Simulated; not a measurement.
C: element substitutions

The reference is C in the diamond structure (space group Fd-3m, No. 227; a = 3.5716 Å).

Each row replaces one element on all its sites; cell and atoms are relaxed.

Level of theory: PBE (PAW, no SOC), earlier PAW set.

Candidates:
(a) C → S
(b) C → P
(c) C → Be

For the base:

Lattice parameter a: 3.572 Å

Order them by lattice parameter a, highest first.

(a) C → S (5.790 Å), (b) C → P (5.488 Å), (c) C → Be (4.897 Å)

Stability against distortions was not tested. As relaxed here, S, P and Be are hypothetical phases, not in the database extracts checked.
